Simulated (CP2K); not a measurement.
CP2K run on ReSe2 (P-1, 12 atoms in the cell): self-consistent single point.

Method: CP2K 2026.2 with LDA (Pade form), GPW, DZVP-MOLOPT-SR-GTH basis, GTH-PADE potentials (GTH_POTENTIALS).

```xyz
12
Lattice="6.6442 0.0000 0.0000 -3.2686 5.9241 0.0000 -1.7556 -1.2303 6.7339" Properties=species:S:1:pos:R:3 pbc="T T T"
Re    -1.4656     1.2638     3.3102
Re     3.0857     3.4300     3.4236
Re     1.4120     1.1140     3.3482
Re     0.2080     3.5798     3.3857
Se     0.0354     2.0031     1.4888
Se     1.5846     2.6907     5.2451
Se     3.2566     1.7183     1.7056
Se    -1.6366     2.9755     5.0283
Se    -0.1222    -0.2309     4.7949
Se     1.7422     4.9247     1.9390
Se     3.3513    -0.0452     4.6149
Se    -1.7313     4.7390     2.1190
```

Reference input (self-consistent single point, DFT LDA (Pade form), GPW, DZVP-MOLOPT-SR-GTH basis, GTH-PADE potentials (GTH_POTENTIALS)): CUTOFF = 500 Ry; REL_CUTOFF = 40 Ry; KPOINTS/SCHEME = MONKHORST-PACK 3 3 3; XC_FUNCTIONAL = PADE; Re/BASIS_SET = DZVP-MOLOPT-SR-GTH-q15; Re/POTENTIAL = GTH-PADE-q15; Se/BASIS_SET = DZVP-MOLOPT-SR-GTH-q6; Se/POTENTIAL = GTH-PADE-q6; METHOD = GPW; EPS_DEFAULT = 1e-10; NGRIDS = 5; SCF_GUESS = ATOMIC. This run's input differs from it in these lines:

```diff
@@ -36,3 +36,4 @@
     &KPOINTS
-      SCHEME MONKHORST-PACK 3 3 3
+      SCHEME MONKHORST-PACK 6 6 5
+      GAMMA_CENTERED T
     &END KPOINTS
```

Output (repeated stretches shortened):

```
 SCF WAVEFUNCTION OPTIMIZATION

  Step     Update method      Time    Convergence         Total energy    Change
     1 NoMix/Diag. 0.40E+00      -     1.30536801      -395.5655185641 -3.96E+02
     2 Broy./Diag. 0.40E+00      -     0.04019790      -394.5533051262  1.01E+00
     3 Broy./Diag. 0.40E+00      -     0.02226270      -393.8438140679  7.09E-01
     4 Broy./Diag. 0.40E+00      -     0.01152832      -393.7361225665  1.08E-01
     5 Broy./Diag. 0.40E+00      -     0.00543762      -393.7592343581 -2.31E-02
     6 Broy./Diag. 0.40E+00      -     0.00334128      -393.7749162550 -1.57E-02
   [... 5 lines left out ...]
    12 Broy./Diag. 0.40E+00      -     0.00000717      -393.8211175149  1.03E-04
    13 Broy./Diag. 0.40E+00      -     0.00000219      -393.8211437495 -2.62E-05
    14 Broy./Diag. 0.40E+00      -     0.00000162      -393.8211931395 -4.94E-05
    15 Broy./Diag. 0.40E+00      -     0.00000036      -393.8212024802 -9.34E-06
  *** SCF run converged in    15 steps ***

  Overlap energy of the core charge distribution:               0.00000005828542
  Self energy of the core charge distribution:               -638.32947998732834
  Core Hamiltonian energy:                                    141.82456269274286
  Hartree energy:                                             153.35474997847732
  Exchange-correlation energy:                                -50.67103522241479

  Total energy:                                              -393.82120248023756

                     Mulliken Population Analysis

 #  Atom  Element  Kind  Atomic population                           Net charge
       1     Re       1         15.383484                             -0.383484
       2     Re       1         15.383484                             -0.383484
   [... lines left out ...]

 STRESS| Analytical stress tensor [bar]
 STRESS|                        x                   y                   z
 STRESS|      x       -9.51967588767E+04   5.83153803794E+02  -2.05949460728E+03
 STRESS|      y        5.83153803794E+02  -8.68196407651E+04   6.04084291129E+00
 STRESS|      z       -2.05949460728E+03   6.04084291129E+00  -3.93939580802E+04
 STRESS| 1/3 Trace                                            -7.38034525740E+04
```

The run converged in 15 iterations. Against the reference run the free energy goes down by 2.6 meV/atom, the pressure hardly changes (-7.34 to -7.38 GPa), the largest force moves little (0.871 to 0.864 eV/Å) and the gap on the mesh goes from 1.185 to 1.155 eV.

The starting cell comes from a database of computed structures (which also holds hypothetical and non-ambient phases and stackings), without a prior relaxation at this level. Spin-orbit coupling is off. Values carry the incompleteness of an atom-centred basis. With a pressure of about -7 GPa the cell is away from its equilibrium volume at this level.

Cost on one core of a shared machine: roughly 2 min.
